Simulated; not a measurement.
Several settings converged on Ca3BiN (Pm-3m, 5 atoms in the cell)

```xyz
5
Lattice="4.9151 0.0000 0.0000 0.0000 4.9151 0.0000 0.0000 0.0000 4.9151" Properties=species:S:1:pos:R:3 pbc="T T T"
Ca     2.4575     0.0000     2.4575
Ca     0.0000     2.4575     2.4575
Ca     2.4575     2.4575     0.0000
Bi     0.0000     0.0000     0.0000
N      2.4575     2.4575     2.4575
```

Base method: LDA (PW92), default PAW files made with PBE (plane waves), without spin–orbit coupling, which matters for the bands of Bi compounds.

Base settings: basis.ecutwfc = 420 eV; kpoints.mp_grid.grid = 5 5 5; hamiltonian.xc = lda; hamiltonian.pseudopotentials = {kind: paw} (the program's default PAW files); scf.occupations.method = fermi_dirac; scf.occupations.width = 0.02 eV.

Core times come from one kind of shared machine, to one figure; runs under 30 s give none.

**Zone-centre phonons against the mesh**

In this ladder: scf.occupations.method = fixed; scf.occupations.width = default; phonons.method = dfpt; phonons.dielectric = true; phonons.rigid_motions = translations.

Frequencies are those of the unrelaxed cell, without the LO-TO term of polar crystals. A negative value stands for an imaginary frequency.

Only quantities that move along the ladder and can be compared are tabulated.

| kpoints.mp_grid.grid | highest zone-centre frequency (cm⁻¹) | lowest optical frequency (cm⁻¹) | core time / last (rough) |
|---|---|---|---|
| 2 2 2 | 209.2 | -35.9 | 0.1 |
| 3 3 3 | 257.1 | 44.6 | 0.08 |
| 4 4 4 | 270.7 | 75.9 | 0.1 |
| 7 7 7 | 274.0 | 87.2 | 0.4 |
| 8 8 8 | 274.1 | 87.9 | 1 |

Coarsest kpoints.mp_grid.grid that holds the highest zone-centre frequency within 10 cm⁻¹ of the last step, with all finer ones: 4 4 4, at about 0.1 of the last step's time; the step before is off by 17 cm⁻¹.

Coarsest kpoints.mp_grid.grid that holds the lowest optical frequency within 5 cm⁻¹ of the last step, with all finer ones: 7 7 7, at about 0.4 of the last step's time; the step before is off by 12 cm⁻¹.

**The dielectric constant against the mesh**

In this ladder: scf.occupations.method = fixed; scf.occupations.width = default; dielectric = true; dielectric.field_mesh = kpoints.

Only quantities that move along the ladder and can be compared are tabulated.

| kpoints.mp_grid.grid | largest Born charge (mean of the diagonal), magnitude (e) | mean ε∞ | core time / last (rough) |
|---|---|---|---|
| 2 2 2 | 5.216 | 9.960 | – |
| 3 3 3 | 4.416 | 10.029 | – |
| 4 4 4 | 4.359 | 10.628 | – |
| 5 5 5 | 4.348 | 11.048 | – |
| 7 7 7 | 4.339 | 11.678 | 0.2 |
| 10 10 10 | 4.332 | 12.265 | 0.6 |
| 12 12 12 | 4.330 | 12.516 | 1 |

Coarsest kpoints.mp_grid.grid that holds the mean ε∞ within 0.5 : not settled: the last two steps still differ by 0.25 , over half the tolerance, so the ladder does not show it.

Coarsest kpoints.mp_grid.grid that holds the largest Born charge (mean of the diagonal) within 0.005 e of the last step, with all finer ones: 10 10 10; the step before is off by about 0.01 e.

The dielectric constant is not shown to be converged to 2 % within this ladder.

On the base run: the starting cell comes from a database of computed structures (which also holds hypothetical and non-ambient phases and stackings), without a prior relaxation at this level. Its lattice was rescaled by up to half a per cent. In the base run, with a pressure of about -5 GPa the cell is away from its equilibrium volume at this level.

Keys are those of the program.
